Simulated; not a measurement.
# The 1x1 (110) surface of RhAl (cut with top plane Al + Rh)

The numbers are results of PBE (plane waves to 420 eV, PAW), not measurements.

Slab: 8 atoms, 6.5 Å thick at the start (thin: gaps and levels are the slab's own); k 10x8x1, smearing 0.1 eV, dipole-corrected; 4 atoms held, the rest relaxed; held to the start's symmetry, so lower structures may exist; no spin, no spin-orbit, no U.

- work function of the top face: 4.82 eV
- energy released by relaxation: 0.000 eV (the start was an already relaxed, rippled slab, so this is not the gain from a fresh bulk cut)
- cost: about 30 core-seconds (a rough figure)
